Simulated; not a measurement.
Consider the energy of configuration A over configuration B. The value is E(A) − E(B).

Cell A: a slab of SiO2 (quartz, P3₂21) cut along (0001), 69 atoms, hexagonal cell of 9.84 Å (83.8 Å²), symmetry P1 within 0.02 Å, 12.5 Å thick under 17 Å of vacuum, in-plane vectors held at the crystal's; planes from bottom to top: H8O8 | Si4 | O4 × 2 | Si4 | O8 | Si4 | O4 × 2 | Si4F4 | ClF3 | Cl | F | SiCl | Cl, its two faces unlike (dipole correction applied); added, foreign or displaced atoms, above the top plane and within the planes: four times F bound to 1 Si at 1.59 Å; three times F bound to 1 Si at 1.58 Å; five times H bound to 1 O at 0.99 Å; three times H bound to 1 O at 0.98 Å; Cl bound to 1 Si at 2.01 Å; SiCl3F with no bond to the solid, its shortest Cl···Si distance to the solid 3.92 Å (surface F atoms are nearer); spin state with PBE: run without spin, k-point mesh 3×3×1.
```xyz
69
Lattice="9.8351 0.0000 0.0000 -4.9175 8.5174 0.0000 0.0000 0.0000 29.1991" Properties=species:S:1:pos:R:3 pbc="T T T"
Si    -1.2357     1.9690    10.0033
Si     2.3621    -0.0799    11.8510
Si    -1.0152     1.8972    15.4501
Si     1.4664     2.2690    13.6555
Si    -3.7022     6.2453    10.0165
Si    -0.1163     4.1552    11.8473
Si    -3.4696     6.2180    15.4301
Si    -1.0007     6.4916    13.6413
Si     3.6729     1.9889    10.0221
Si     7.2670    -0.0951    11.8319
Si     3.9029     1.9326    15.4379
Si     6.3874     2.2360    13.6533
Si     1.2254     6.2178    10.0126
Si     4.8384     4.1734    11.8490
Si     1.4648     6.2099    15.4071
Si     3.9489     6.5415    13.6253
O      0.1241     1.4467     9.2636
O      7.8931     0.5781    10.4892
O      7.6179     2.8208     8.9988
O     -0.9792     2.8796    11.3393
O     -3.4536     7.1990    11.3114
O      1.4457     1.0321    12.5940
O      3.0579     0.5717    10.5296
O     -1.4465     7.8670    12.8962
O      7.8833     2.4635    14.2466
F      8.4153     0.3913    15.7745
O      0.5087     1.8998    14.9135
O      2.9625     2.5063    14.2490
O      1.0191     3.6369    12.8973
O     -2.3081     5.8815     9.2162
O      5.5302     4.8224    10.5240
O      5.0229     6.9831     9.0499
O     -1.0601     5.2513    12.5882
O      0.5357     4.8240    10.5148
O      5.4432     6.7799    14.2224
F      5.8808     4.7705    15.8674
F     -3.5835     7.1473    16.7019
O     -1.9464     6.1343    14.9141
O      0.5042     6.7183    14.2077
O      2.5664     2.7346     9.0584
O      3.9333     2.9362    11.3196
O      5.0647     1.6215     9.2197
O      6.3376     0.9935    12.6008
O      1.4813     7.1450    11.3372
O      3.5097     7.9016    12.8519
O      5.4237     1.8839    14.9123
F      3.4507     0.4667    15.8466
F      3.7847     2.8335    16.7287
O      5.9482     3.6085    12.8967
O      2.5853     5.6956     9.2718
O      0.2385     7.0562     9.0041
O      3.9221     5.2897    12.5840
O      2.9840     6.1837    14.8797
F      1.3073     7.1658    16.6558
F      1.0645     4.7470    15.8677
H      0.9203     2.0139     9.1196
H      6.6835     2.5037     8.9829
H     -2.1990     4.9163     9.0572
H      5.0400     7.9678     9.0464
H      2.5863     3.7197     9.0575
H      5.1756     0.6572     9.0603
H      3.3790     6.2640     9.1198
H     -0.6969     6.7405     8.9910
Cl    -1.2328     2.9601    17.1473
F      0.8670     5.1814    19.0207
Si     2.0943     5.8912    19.7429
Cl     1.6288     7.8410    20.0409
Cl     3.7337     5.7095    18.5628
Cl     2.4018     4.9522    21.5157
```

Cell B: a slab of SiO2 (quartz, P3₂21) cut along (0001), 69 atoms, hexagonal cell of 9.84 Å (83.8 Å²), symmetry P1 within 0.02 Å, 12.6 Å thick under 16 Å of vacuum, in-plane vectors held at the crystal's; planes from bottom to top: H8O8 | Si4 | O4 × 2 | Si4 | O8 | Si4 | O4 × 2 | Si4F4 | F4 | Cl2 | SiCl | Cl, its two faces unlike (dipole correction applied); added, foreign or displaced atoms, above the top plane and within the planes: four times F bound to 1 Si at 1.59 Å; four times F bound to 1 Si at 1.58 Å; five times H bound to 1 O at 0.99 Å; three times H bound to 1 O at 0.98 Å; SiCl4 with no bond to the solid, its shortest Cl···Si distance to the solid 3.92 Å (surface F atoms are nearer); spin state with PBE: run without spin, k-point mesh 3×3×1.
```
CELL_PARAMETERS angstrom
      9.83509     0.00000     0.00000
     -4.91754     8.51744     0.00000
      0.00000     0.00000    28.65579
ATOMIC_POSITIONS crystal
  Si 0.00207 0.23600 0.34861
  Si 0.24821 0.99547 0.41213
  Si 0.02279 0.23112 0.53741
  Si 0.29490 0.27122 0.47494
  Si 0.00208 0.73762 0.34845
  Si 0.24418 0.49373 0.41264
  Si 0.02299 0.73450 0.53774
  Si 0.29230 0.76889 0.47552
  Si 0.50234 0.23813 0.34836
  Si 0.74441 0.99368 0.41237
  Si 0.52277 0.23407 0.53798
  Si 0.79095 0.26728 0.47548
  Si 0.50143 0.73525 0.34847
  Si 0.74810 0.49490 0.41232
  Si 0.52287 0.73123 0.53706
  Si 0.79499 0.77125 0.47472
  O  0.10981 0.17444 0.32303
  O  0.84918 0.07256 0.36578
  O  0.95225 0.33522 0.31326
  O  0.08117 0.34393 0.39511
  O  0.08385 0.85017 0.39350
  O  0.22077 0.12684 0.43766
  O  0.35727 0.07112 0.36596
  O  0.32741 0.92933 0.44889
  O  0.95657 0.29370 0.49584
  F  0.89347 0.05979 0.55316
  O  0.17423 0.22587 0.51848
  F  0.06581 0.34144 0.58147
  O  0.46056 0.29922 0.49594
  O  0.33008 0.43232 0.44876
  O  0.12256 0.69539 0.32039
  O  0.85780 0.57046 0.36627
  O  0.93190 0.82404 0.31485
  O  0.21342 0.62197 0.43917
  O  0.34841 0.57252 0.36596
  O  0.96075 0.79896 0.49551
  F  0.89151 0.56321 0.55279
  F  0.06362 0.84408 0.58190
  O  0.17518 0.72870 0.51980
  O  0.45880 0.79714 0.49576
  O  0.43321 0.32539 0.31476
  O  0.58384 0.34962 0.39364
  O  0.62291 0.19569 0.32042
  O  0.71296 0.12186 0.43861
  O  0.58187 0.84354 0.39478
  O  0.83007 0.93256 0.44869
  O  0.67294 0.22527 0.51963
  F  0.39028 0.06367 0.55340
  F  0.56624 0.34405 0.58216
  O  0.82664 0.42871 0.44934
  O  0.60844 0.67301 0.32273
  O  0.45150 0.83441 0.31316
  O  0.72056 0.62670 0.43751
  O  0.67466 0.72620 0.51831
  F  0.56534 0.83848 0.58179
  F  0.39162 0.55884 0.55117
  H  0.22372 0.24117 0.31750
  H  0.83870 0.29835 0.31261
  H  0.07762 0.58212 0.31494
  H  0.99128 0.93963 0.31491
  H  0.49283 0.44108 0.31480
  H  0.57769 0.08243 0.31490
  H  0.72254 0.73951 0.31743
  H  0.33798 0.79769 0.31255
  Cl 0.39894 0.46884 0.66233
  Si 0.24966 0.53190 0.69132
  Cl 0.03560 0.33745 0.70100
  Cl 0.33722 0.63750 0.75393
  Cl 0.22843 0.68627 0.64872
```

All numbers come from an electronic-structure code, plane waves with PAW, the program's default PAW set, cutoff 420 eV, 500 eV for r2SCAN. The structures are at rest with PBE+D3(BJ), within the held lattices; other levels are single points on them. HSE06 runs on coarser k-point meshes, mended by the PBE difference between the two meshes. Neutral cells; Fermi-Dirac smearing of at most 0.05 eV in the solids, energies taken to zero width. The lattices are those relaxed with PBE+D3(BJ), so at other levels the solids can be strained, which adds to the spread. Larger cells are relaxed on a coarser mesh till forces fall under 0.03 eV/Å, which some starts already meet. A dispersion term (D3(BJ), or D4 for r2SCAN) was computed beside these levels and is taken off wherever the name lacks it. The PAW files were made for PBE and serve at the other functionals too. Space groups of crystals are read within 0.01 Å. No zero-point or thermal terms. No structure search was made; lower ones may exist. Values are for these cell sizes.

Levels: PBE, PBE+D3(BJ), RPBE, r2SCAN, r2SCAN+D4, HSE06.

Question: Do the levels agree on which is lower?

Answer: B: PBE (0.06), RPBE (0.09), HSE06 (0.07); too close to call: PBE+D3(BJ) (0.03), r2SCAN (0.04), r2SCAN+D4 (0.02) (values in eV; within 0.05 eV of zero counts as too close to call). The levels shown span 0.07 eV, from r2SCAN+D4 (0.02) to RPBE (0.09).
